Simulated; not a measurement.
**A constructed model of the (111)B surface of zinc-blende BP (in the relaxation 2 P–P bonds formed), P-terminated, 2x2 P adatom started at T1 (above a surface P), which moved in the relaxation to the threefold site T4 (above a second-layer B) (bottom of the slab: 3 H on 4 bottom sites)**

Calculation: PBE (plane waves to 420 eV, PAW).

Set-up: 44 atoms, 14.6 Å thick at the start with caps and adatoms; mesh 4x4x1; 0.025 eV smearing; dipole correction on; 8 atoms held, the rest relaxed; symmetry of the start imposed; no spin, no spin-orbit, no U. In PBE it is, or lies within 0.01 eV a 1x1 cell of, the lowest of the 3 structures of its composition computed so far; subsurface sites and larger cells were not tried.

| Quantity | Result |
|---|---|
| gap of the slab on its k-mesh | 0.83 eV |
| highest filled level below the top vacuum level | 4.86 eV |
| energy released by relaxation | 2.94 eV |
| cost | about 16 core-minutes (a rough figure) |
